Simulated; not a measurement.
Starting geometry of a relaxation of a model of amorphous C54Ti6, as a machine-learned potential (CHGNet) left it. It is a model cell: composition and starting density were chosen by hand, and all elements were melted together.

```xyz
60
Lattice="8.7747 0.0000 0.0000 0.0000 8.7747 0.0000 0.0000 0.0000 8.7747" Properties=species:S:1:pos:R:3 pbc="T T T"
C      0.6153     1.4568     5.1732
C      0.0638     7.9224     6.3765
C      0.5761     4.0320     1.7384
C      6.8791     4.3212     1.7489
C      6.0701     1.9477     4.5829
C      3.3761     3.7492     1.0015
C      1.0301     1.0773     3.8346
C      3.2719     2.0626     2.9283
C      1.3039     7.0621     6.3622
C      7.5688     3.3752     7.2641
C      6.1936     5.3387     6.6810
C      6.2714     4.0009     7.1274
C      1.5200     5.2063     1.9159
C      8.6172     5.0753     6.0904
C      7.5518     7.2421     6.5770
C      5.0011     1.8759     1.0471
C      1.9670     3.5380     5.2529
C      5.7664     8.3361     0.9279
C      6.0230     8.5396     8.2794
C      3.8560     3.4179     7.2365
C      5.1689     3.3149     7.6571
C      0.9958     6.4656     2.2525
C      0.3338     0.0505     3.0941
C      4.7721     6.4279     3.9163
C      2.8854     4.8816     1.7348
C      5.6594     0.7764     1.6842
C      5.4459     2.1096     8.4801
C      8.1419     3.2509     8.5562
C      4.3140     5.2864     4.4267
C      2.1370     2.2005     8.2923
C      2.6816     8.5752     7.5073
C      0.8909     2.6951     2.1117
C      7.4848     5.8676     6.3948
C      2.9850     3.2892     8.3444
C      6.6606     3.5960     2.8586
C      3.9487     2.6178     1.7289
C      3.8464     6.4825     6.5360
C      8.7101     0.5001     5.9513
C      6.1891     7.5617     7.2086
C      0.7845     2.8917     5.5600
C      6.1094     1.0927     7.8285
C      5.1964     7.3506     3.0036
C      8.1045     4.0673     0.9757
C      5.2642     6.4813     6.8770
C      5.4528     7.1493     1.6568
C      3.5176     5.4402     5.6405
C      2.1856     4.8796     5.6336
C      1.8351     1.9949     2.9578
C      2.6968     7.4013     6.8056
C      0.6973     7.6122     2.6538
C      8.5353     3.6700     6.2130
C      2.1720     0.8632     7.9716
C      1.0987     5.7227     5.9894
C      5.8484     3.1269     3.8831
Ti     7.5329     1.5680     2.8447
Ti     6.7167     0.5549     5.9433
Ti     4.7488     0.6222     3.4912
Ti     3.9499     3.2320     5.0530
Ti     0.3987     1.6424     0.3830
Ti     4.9369     5.1059     2.2498
```

These are PBE, scalar-relativistic without spin-orbit coupling (plane waves to 420 eV, PAW) values and carry that method's errors. Sampling: one k-point at (1/4, 1/4, 1/4); Fermi-Dirac width 0.05 eV; no spin polarisation. The cell may change its volume, not its shape.

Cut-offs for bonds: C-C 1.70 Å, C-Ti 2.84 Å, Ti-Ti 3.54 Å.

Problem. What does the relaxation do?

Solution. The energy falls by 83 meV/atom in 40 steps, and the largest force component goes from 2.33 to 0.011 eV/Å. Self-consistency was reached. The volume changes by -3.6 %, to 651.1 Å³ (the energy change holds a step of up to some meV/atom where a fresh plane-wave basis is taken at the new cell). Stress components of up to 1.3 GPa stay. Mean coordination at one set of cut-offs (metal atoms count anions alone where O, N, F or Cl are present): C 3.39 to 3.46, Ti 9.50 to 10.17. A later run seeded with moments lost them.

Problem. Which 6 atoms move most, and how (Å, apart from the cell's own change and a common shift)?

Solution. 
```
atom     dx     dy     dz
----  -----  -----  -----
Ti56   0.43   1.30  -0.08
Ti59  -0.48   0.24  -0.63
C42    0.27  -0.62  -0.41
C5    -0.48  -0.46  -0.14
Ti60  -0.22  -0.55   0.34
Ti57  -0.28  -0.51  -0.07
```
